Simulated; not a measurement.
BP (I-4m2), PBEsol with spin-orbit coupling, rigid bands: Condition of this run: biaxial stress xx = yy = 2 GPa (compression positive) (the target of the relaxation). band gap 1.03 eV, N_c = 2.82e19 cm⁻³ and N_v = 1.49e19 cm⁻³ at 300 K, conductivity masses along z (a = (0.00, 2.25, 2.27) Å; b = (2.25, 0.00, 2.27) Å; c = (2.25, 2.25, 0.00) Å) of 0.241 mₑ (electrons) and 0.374 mₑ (holes). Take k_BT = 0.02585 eV.

Find the intrinsic carrier density and the intrinsic Fermi level.

n_i = √(N_c N_v) exp(−E_g/2k_BT) = 2.05e19 × exp(−19.92) = 4.6e10 cm⁻³. The level lies (k_BT/2) ln(N_v/N_c) = -8 meV from mid-gap (positive towards the conduction band). Each 0.1 eV added to the gap lowers n_i by a factor of 6.9.

What thermal injection velocity √(2k_BT/πm) limits a ballistic channel along the direction named?

1.10e7 cm/s for electrons and 8.80e6 cm/s for holes, a ratio of √(m_h/m_e) = 1.25, for dilute carriers.

A film of it is 8 nm thick, with its normal along the direction named. Estimate the confinement energies in an infinite well.

ħ²π²/(2m t²) = 0.376 eV·nm²/(m/mₑ × t²) gives 24.4 meV for electrons and 15.7 meV for holes, so the gap would widen to about 1.07 eV. Finite barriers and nonparabolic bands lower this, and with several valleys or bands the heaviest mass along the normal sets the lowest level, not this average.

Rigid, parabolic bands with the computed gap; masses take one relaxation time for all states.
